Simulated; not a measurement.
Checking a run of the unnamed code on Fe (Im-3m, 1 atom in the cell). The aim is a self-consistent single point with DFT, LDA (PW92), plane waves, PAW files made with PBE.

Cell that was meant: a = 2.4715 Å, b = 2.4715 Å, c = 2.4715 Å, α = 109.47°, β = 109.47°, γ = 109.47°.

Part of the input:

```yaml
  occupations:
    method: methfessel_paxton
    width: 0.1
  convergence:
    dr2_threshold: 1.0e-02 eV
output:
  forces: true
  eigenvalues: true
```

The program printed (abridged):

```
   [... lines left out ...]
k-points: 140 of 4096
PAW frozen core: Fe, regenerated for the run's functional, and the local potential with it
Initial density: superposition of atomic densities (chi_scale 0.1, normalization cell)
Starting moments: Σ|m| = 4 μB on 1 of 1 site
Initial wavefunctions: pseudopotential atomic-orbital guess
Eigensolver: davidson
Functional: x = slater, c = lda
SCF iter   1: F=—  HF=-4420.513416 eV  |F-HF|=—  |Δ(HF+E_count)|=         —  Δρ=2.47e-1 (↑2.47e-1 ↓1.19e-1)  dr2=1.79e0  dr2_m=3.42e0  M=2.127 μB ∫|m|=2.142 μB  β_m=0.30  ethr=3.10e-3  ⟨swp⟩=4.7  Hψ=18805  notcnv=0
Mixer restart at iter 1: flushing history
all-band conjugate gradients solve this SCF's bands
preconditioner: auto → none
   [... lines left out ...]
Mixer restart at iter 7: flushing history
iteration 7: the input's own smearing fills from here on; a Gaussian of 0.1 eV has filled iterations ahead of it
SCF iter   8: F=-4419.857562 eV  HF=-4419.857596 eV  |F-HF|=3.35e-5  |Δ(HF+E_count)|=   7.23e-6  S|Δr|=    0.00e0  Δρ=4.29e-4 (↑4.29e-4 ↓2.10e-4)  dr2=3.13e-5  dr2_m=1.40e-6  M=2.177 μB ∫|m|=2.243 μB  ethr=3.42e-8  ⟨swp⟩=4.3  Hψ=17321  notcnv=0
SCF 1 converged in 8 iterations: F = -4419.857562 eV  dr2 = 3.13e-5
solved again in the potential of the output density, not every published eigenvalue holds within its bar …
Stability not checked (fill_not_monotonic)
Magnetization: 2.1767 μB (9.0884 up, 6.9116 down)
Absolute magnetization: 2.2428 μB (∫|ρ↑−ρ↓|, with the PAW one-centre terms)
Spin contamination: 0.0248 ħ² per cell (⟨S²⟩ above its minimum at these occupations)
   [... lines left out ...]
Free energy (F): -4419.857562 eV
Fermi energy:    17.520698 eV
   [... lines left out ...]
  atom   1  Fe     0.00000000    -0.00000000     0.00000000
--- Stress (GPa, compression-positive) ---
      -21.428339       0.000000       0.000000
        0.000000     -21.428339       0.000000
        0.000000       0.000000     -21.428339
  P = ⅓ Tr σ = -21.4283 GPa (-214.283 kbar)
  The stress holds the Pulay correction. Without it, at fixed plane waves, as pw.x and ABINIT print it: P = -21.5542 GPa
```

Is anything amiss in this input, and did it matter?

The results can be used. The input holds a convergence threshold that is too loose, which can do harm: a loop that stops early leaves an energy error of second order in the density error, but errors of first order in forces and stress. Here it did little: the forces vanish by symmetry, and the unnamed code's printed stress includes an estimate of the error left by incomplete SCF convergence (-0.76 GPa in this run), without which the pressure would be further off. The run converged in 8 iterations, and against the sound input the free energy stays essentially unchanged (within 1 meV/atom), the pressure moves little (-21.48 to -21.43 GPa) and the size of the net moment stays at 2.18 μB/atom.

The sound input it was made from differs as follows (other fixes are possible):
```diff
-  convergence:
-    dr2_threshold: 1.0e-02 eV
```

With that input, the run converged in 10 iterations: free energy E − TS (on the zero of these files) -4419.8576 eV; Fermi level (on the code's own zero) 17.53 eV; pressure -21.48 GPa; size of the cell's spin moment 2.18 μB (DFT, LDA (PW92), plane waves, PAW files made with PBE).

On the sound input: the starting cell comes from a database of computed structures (which also holds hypothetical and non-ambient phases and stackings), without a prior relaxation at this level. Its lattice was rescaled by a random factor within 2.5 % of one. With one magnetic atom in the cell only a parallel order is possible. With a pressure of about -21 GPa the cell is away from its equilibrium volume at this level. The unnamed code's pressure includes its estimate of the finite-basis (Pulay) stress.

Keys are those of the unnamed code.
